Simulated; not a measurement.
Consider this model of amorphous Si28C16N24 on rock-salt TiN (001). The first 72 atoms are the crystal; the cell repeats, so the film has two interfaces. The lateral cell is the crystal's; the film's thickness and make-up were set by hand, and it can trade atoms with the crystal's faces. No test for moments was run.

The film was packed at random, melted and quenched on the CHGNet potential while the crystal's atoms were held, annealed with the faces free, and all was then relaxed with DFT. N atoms were pushed apart under 1.9 Å during the dynamics, to hinder bonds among them. The hot cell started wider than the set density and was brought back towards it in steps. It is the lowest in DFT energy of 8 quenches. It is a model cell: composition and starting density were chosen by hand. No dispersion term was used.

```xyz
140
Lattice="9.0090 0.0000 0.0000 0.0000 9.0090 0.0000 0.0000 0.0000 19.6800" Properties=species:S:1:pos:R:3 pbc="T T T"
N      1.7495     1.3595    19.5860
N      1.6351     4.4121     0.0820
N      1.7353     7.4470     0.1608
N      4.7005     1.5026     0.1814
N      4.6678     4.5281     0.1153
N      4.7299     7.4416     0.2424
N      7.6875     1.5122     0.0697
N      7.6944     4.5094     0.2261
N      7.7519     7.5028     0.1506
N      0.1982     9.0078     2.2730
N      0.1766     2.9730     2.2987
N      0.1995     5.9967     2.2560
N      3.2069     8.9875     2.2608
N      3.1781     2.9962     2.2122
N      3.1989     5.9832     2.2680
N      6.2249     0.0024     2.2908
N      6.1970     3.0149     2.2387
N      6.2034     6.0066     2.2626
N      1.7107     1.4956     4.4283
N      1.6876     4.5132     4.3631
N      1.7117     7.5288     4.4219
N      4.7056     1.5048     4.4318
N      4.7128     4.5179     4.4125
N      4.7107     7.5195     4.4746
N      7.7091     1.4955     4.4426
N      7.7048     4.5225     4.4254
N      7.7220     7.5166     4.4685
N      0.2965     0.0226     6.7775
N      0.1538     3.0041     6.4799
N      0.1963     6.0137     6.5725
N      3.3144     0.0995     6.9472
N      3.1758     3.0660     6.3795
N      3.2115     6.0267     6.6168
N      6.2221     8.9990     6.4651
N      6.2197     3.0851     6.4597
N      6.2300     6.0080     6.5763
Ti     0.3077     8.8573     0.2858
Ti     0.0495     3.0254     0.3200
Ti     0.2150     5.9430    19.5561
Ti     3.3564     8.9089     0.1309
Ti     3.2818     2.9592     0.0970
Ti     3.2265     6.0101     0.2828
Ti     6.1230     0.0310     0.2482
Ti     6.0985     3.0979     0.1042
Ti     6.1787     5.9719     0.2089
Ti     1.7348     1.4713     2.3269
Ti     1.6463     4.4722     2.2427
Ti     1.6872     7.4704     2.3432
Ti     4.6951     1.5084     2.3044
Ti     4.7022     4.4660     2.3171
Ti     4.7253     7.5099     2.3429
Ti     7.6590     1.5221     2.2607
Ti     7.7140     4.5405     2.3307
Ti     7.7238     7.4853     2.3064
Ti     0.1895     0.0038     4.3666
Ti     0.1842     2.9768     4.3525
Ti     0.2157     6.0470     4.4243
Ti     3.2455     0.0030     4.3614
Ti     3.1949     3.0119     4.3527
Ti     3.1931     6.0270     4.3734
Ti     6.2367     0.0018     4.3766
Ti     6.2089     2.9699     4.3547
Ti     6.2135     6.0610     4.3978
Ti     1.6944     1.6376     6.4197
Ti     1.6168     4.4868     6.4309
Ti     1.6585     7.4263     6.4449
Ti     4.7837     1.5958     6.5213
Ti     4.7389     4.4814     6.3839
Ti     4.8667     7.5123     6.5253
Ti     7.5882     1.5828     6.7222
Ti     7.7214     4.5484     6.4024
Ti     7.6889     7.5043     6.6553
Si     4.2972     4.1776    11.0149
Si     1.9383     3.6822     8.8929
Si     7.2892     7.4824    18.0009
Si     4.1031     2.5201     8.8567
Si     6.9901     2.9100     9.7190
Si     2.4161     5.7174    12.8328
Si     5.7459     6.7988    10.0716
Si     0.4388     8.5996     8.5937
Si     5.2051     0.7497    15.1610
Si     8.9289     2.3195    12.2528
Si     1.6395     1.5843    17.7701
Si     3.8121     2.9554    13.7496
Si     8.5040     4.8167    10.5921
Si     3.5805     5.1667    15.6731
Si     2.6716     0.9431    13.9104
Si     6.2337     5.9837    14.3207
Si     3.0549     6.0699     8.4859
Si     5.2118     8.2473    12.4861
Si     3.1069     1.3395    11.3747
Si     2.9468     8.3517    16.4346
Si     1.1920     3.9911    17.8920
Si     3.3750     8.6645     8.6670
Si     0.6253     1.6956     9.8108
Si     7.1173     0.2634     9.8508
Si     0.1012     7.9337    16.6037
Si     7.5036     1.8316    17.9256
Si     8.3130     5.2282    13.4284
Si     5.3722     3.5119    16.3048
C      0.3090     8.5104    14.0670
C      2.4224     7.6401    12.7632
C      0.7881     0.8206    13.9687
C      6.5799     0.2234    17.7370
C      1.2246     6.4806    16.7617
C      5.3137     6.3837    12.6959
C      2.7475     3.0753    17.5473
C      2.4703     4.8464    11.1508
C      7.9346     1.6538    10.8071
C      3.3272     8.7994    12.4583
C      0.5099     5.5651    17.5200
C      6.8952     7.7515    14.5451
C      5.3360     0.2228    17.0441
C      8.2247     8.0427    14.9299
C      1.1223     7.5459    13.3912
C      2.5525     6.5718    16.2638
N      1.4145     0.1273    16.8951
N      4.1085     2.7340    12.0302
N      1.4409     1.7966    11.3711
N      3.5965     1.0012     9.7240
N      6.3382     3.0402    17.6274
N      0.7400     6.1816    13.3058
N      8.4587     4.0178    12.2046
N      5.3020     3.5189     9.7523
N      0.1330     2.5394    17.7706
N      7.8762     7.9911     8.9000
N      1.4120     4.5559    10.3902
N      0.0032     1.8782    13.8680
N      5.3739     5.1618    15.5946
N      4.4774     7.2474     8.7999
N      5.0913     5.7387    11.4874
N      6.0924     8.8011    13.9264
N      1.9242     7.6029     8.6974
N      3.5708     0.2029    15.1252
N      3.6803     3.7477    16.7145
N      3.1477     4.6075    14.0141
N      5.9939     8.3520    10.8818
N      6.8067     1.5448     8.5786
N      4.1843     8.8224    17.5999
N      5.2159     2.4827    14.8450
```

The numbers are results of PBE, scalar-relativistic without spin-orbit coupling (plane waves to 420 eV, PAW), not measurements. Sampling: a 3×3×1 Γ-centred mesh; Fermi-Dirac width 0.1 eV; no spin polarisation. On the 2D mesh stress components reach 3.2 GPa and force components 0.08 eV/Å. The crystal spans z = 19.6 to 6.9 Å across the cell's face (c = 19.7 Å).

The quench (nominally 420 K/ps over its main leg) was far faster than any real one, so the model tends to hold more defects than a real film. One small periodic cell is one sample of the glass; other quenches scatter about these values.

log10 of the states by slice (weights in the atoms' Voronoi cells, binned by the atoms' height, so slices without atoms are blank; states per eV and 1 Å slice, plus 0.01; Gaussian width 0.15 eV), x = z in Å, y = E - EF in eV:

```
|@ @ @ @=+*+++**+=*+#|
|@ @ @ @=+*++***++*+#|
|@ @ % @=+*+**+*+=*+#|
|% % % @-+***+=*+=++*|
|% % % %-++*++=+==++*|
|% % % %-++*++=+==+++|
|% % % %-++++*++==+++|
|# % % %-++++*+*+++++|
|# # # #-+**+*+#***++|
|# # # #-+**+*+#****+|
|# # # #-+**+++#****=|
|# # # #:+*++++**+**=|
|# # * #:+*++*+**+**=|
|* # # #:*#+****#*#*=|
|* * * *:*#**#****#*=|
|* * + *-*#**#+**+#*-|
|* + + #=*#***+#*+**=|
|# * * #+*#**#+*#+#*+|
|# # * #+##*##+**+#*+|
|% # # %+##*##****#*+|
|% # # %+##*******#*+|
|% % % %+*#*******#**|
|@ % % @+*#*******#**|
|@ % % @**#*******#**|
|@ @ @ @*##****#**#**|
|@ @ @ @*##****#**#**|
|@ @ @ @*##**#*##*#**|
|@ @ @ @+#**##*##*#**|
|% @ @ %+#**##*##*#**|
|% % % %=##*##*##*#*+|
|% % % %+##*##*##*#*+|
```
Scale: ten equal steps from -2.000 (start of ' ') to 1.453 (end of '@'), in the order ' .:-=+*#%@'; x runs from 0.492 to 19.2, y from -6.00 (bottom) to 1.50 (top).

The crystal has no gap. Summed from the Fermi level, the states in the middle of the film pass 0.03 per atom as follows. Filled states set in 0.2 eV below the Fermi level and empty ones 0.3 eV above. These are no band edges: the map shows states at the Fermi level all through the film, so the two marks bound no gap and give no barriers. Defect states and tails from the crystal can fill the gap of so thin a model. The first filled states in the film are gap states: its filled states pass 0.2 per atom only at -1.0 eV.
